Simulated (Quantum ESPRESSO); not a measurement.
Output of a Quantum ESPRESSO run (abridged):

```
     Message from routine setup:
     using ibrav=0 with symmetry is DISCOURAGED, use correct ibrav instead
     G-vector sticks info
     --------------------
     sticks:   dense  smooth     PW     G-vecs:    dense   smooth      PW
     Sum        1655     831    283                27259     9615    1897

     bravais-lattice index     =            0
     lattice parameter (alat)  =       8.6544  a.u.
     unit-cell volume          =     282.1460 (a.u.)^3
     number of atoms/cell      =            3
     number of atomic types    =            2
     number of electrons       =        22.00
     number of Kohn-Sham states=           15
     kinetic-energy cutoff     =      40.0000  Ry
     charge density cutoff     =     320.0000  Ry
     scf convergence threshold =      1.0E-11
     mixing beta               =       0.7000
     number of iterations used =            8  plain     mixing
     Exchange-correlation= SLA  PW   PBE  PBE
                           (   1   4   3   4   0   0   0)

     crystal axes: (cart. coord. in units of alat)
               a(1) = (  -0.354658   0.354658   0.865122 )
               a(2) = (   0.354658  -0.354658   0.865122 )
               a(3) = (   0.354658   0.354658  -0.865122 )

     reciprocal axes: (cart. coord. in units 2 pi/alat)
               b(1) = (  0.000000  1.409809  0.577953 )
               b(2) = (  1.409809  0.000000  0.577953 )
               b(3) = (  1.409809  1.409809  0.000000 )

     ./si_pbe_v1.uspp.F.UPF
     Pseudo is Ultrasoft + core correction, Zval =  4.0
     Using radial grid of  899 points,  6 beta functions with:
     Q(r) pseudized with  8 coefficients,  rinner =    0.900   0.900   0.900
                                                       0.900   0.900

     ./mo_pbe_v1.uspp.F.UPF
     Pseudo is Ultrasoft + core correction, Zval = 14.0
     Using radial grid of  889 points,  6 beta functions with:
     Q(r) pseudized with  6 coefficients,  rinner =    1.000   1.000   1.000
                                                       1.000   1.000

     atomic species   valence    mass     pseudopotential
     Si                4.00    28.08500     Si( 1.00)
     Mo               14.00    95.95000     Mo( 1.00)

     16 Sym. Ops., with inversion, found

   Cartesian axes

     site n.     atom                  positions (alat units)
         1        Si     tau(   1) = (   0.0000000   0.0000000   1.1498678  )
         2        Si     tau(   2) = (   0.0000000   0.0000000   0.5803755  )
         3        Mo     tau(   3) = (   0.0000000   0.0000000   0.0000000  )

     number of k points=   126  Fermi-Dirac smearing, width (Ry)=  0.0073

     Number of k-points >= 100: set verbosity='high' to print them.

     Dense  grid:    27259 G-vectors     FFT dimensions: (  50,  50,  50)

     Smooth grid:     9615 G-vectors     FFT dimensions: (  36,  36,  36)

     Initial potential from superposition of free atoms

     starting charge      21.9976, renormalised to      22.0000

     Self-consistent Calculation

     iteration #  1     ecut=    40.00 Ry     beta= 0.70
     Davidson diagonalization with overlap
     ethr =  1.00E-02,  avg # of iterations =  3.1

     Threshold (ethr) on eigenvalues was too large:
     Diagonalizing with lowered threshold

     Davidson diagonalization with overlap
     ethr =  3.14E-04,  avg # of iterations =  2.7

     total energy              =    -158.62059022 Ry
     estimated scf accuracy    <       0.06457993 Ry

     iteration #  2     ecut=    40.00 Ry     beta= 0.70
     Davidson diagonalization with overlap
     ethr =  2.94E-04,  avg # of iterations =  2.6

     total energy              =    -158.61389945 Ry
     estimated scf accuracy    <       0.11038651 Ry

     iteration #  3     ecut=    40.00 Ry     beta= 0.70
     Davidson diagonalization with overlap
     ethr =  2.94E-04,  avg # of iterations =  3.0

     total energy              =    -158.63868105 Ry
     estimated scf accuracy    <       0.00775634 Ry

   [... 6 blocks of this kind left out ...]

     iteration # 10     ecut=    40.00 Ry     beta= 0.70
     Davidson diagonalization with overlap
     ethr =  3.76E-13,  avg # of iterations =  1.7

     total energy              =    -158.63992650 Ry
     estimated scf accuracy    <          5.0E-11 Ry

     iteration # 11     ecut=    40.00 Ry     beta= 0.70
     Davidson diagonalization with overlap
     ethr =  2.28E-13,  avg # of iterations =  2.2

     End of self-consistent calculation

     Number of k-points >= 100: set verbosity='high' to print the bands.

     the Fermi energy is    15.3128 ev

!    total energy              =    -158.63992650 Ry
     estimated scf accuracy    <          9.4E-14 Ry
     smearing contrib. (-TS)   =      -0.00082888 Ry
     internal energy E=F+TS    =    -158.63909762 Ry

     The total energy is F=E-TS. E is the sum of the following terms:
     one-electron contribution =     -37.07916690 Ry
     hartree contribution      =      30.52236195 Ry
     xc contribution           =     -28.23197227 Ry
     ewald contribution        =    -123.85032039 Ry

     convergence has been achieved in  11 iterations

     Forces acting on atoms (cartesian axes, Ry/au):

     atom    1 type  1   force =     0.00000000    0.00000000   -0.00024852
     atom    2 type  1   force =     0.00000000    0.00000000    0.00024852
     atom    3 type  2   force =     0.00000000    0.00000000    0.00000000

     Total force =     0.000351     Total SCF correction =     0.000000

          total   stress  (Ry/bohr**3)                   (kbar)     P=      -51.69
  -0.00036497  -0.00000000   0.00000000          -53.69       -0.00        0.00
  -0.00000000  -0.00036497   0.00000000           -0.00      -53.69        0.00
   0.00000000  -0.00000000  -0.00032425            0.00       -0.00      -47.70

   JOB DONE.
```

**Question.** What input produced this log?

**Answer.** Other spellings and defaults could give the same log, and not every line can be read from it. The input that was run (DFT, PBE, plane waves, GBRV 1.5 ultrasoft (PBE) pseudopotentials):

```fortran
&CONTROL
 calculation = 'scf'
 prefix = 'si2mo'
 outdir = './tmp/'
 pseudo_dir = './'
 tprnfor = .true.
 tstress = .true.
/
&SYSTEM
 ibrav = 0
 nat = 3
 ntyp = 2
 ecutwfc = 40
 ecutrho = 320
 occupations = 'smearing'
 smearing = 'fermi-dirac'
 degauss = 0.0073499
/
&ELECTRONS
 conv_thr = 1.0e-11
/
ATOMIC_SPECIES
Si    28.0850  si_pbe_v1.uspp.F.UPF
Mo    95.9500  mo_pbe_v1.uspp.F.UPF
ATOMIC_POSITIONS {crystal}
Si    0.664570000    0.664570000    0.000000000
Si    0.335430000    0.335430000    0.000000000
Mo    0.000000000    0.000000000    0.000000000
K_POINTS {automatic}
11 11 11  0 0 0
CELL_PARAMETERS {angstrom}
  -1.624239000     1.624239000     3.962027000
   1.624239000    -1.624239000     3.962027000
   1.624239000     1.624239000    -3.962027000
```

The starting cell comes from a database of computed structures (which also holds hypothetical and non-ambient phases and stackings), without a prior relaxation at this level. Its lattice was rescaled by a random factor within 2.5 % of one. Spin polarisation is off. With a pressure of about -5 GPa the cell is away from its equilibrium volume at this level.
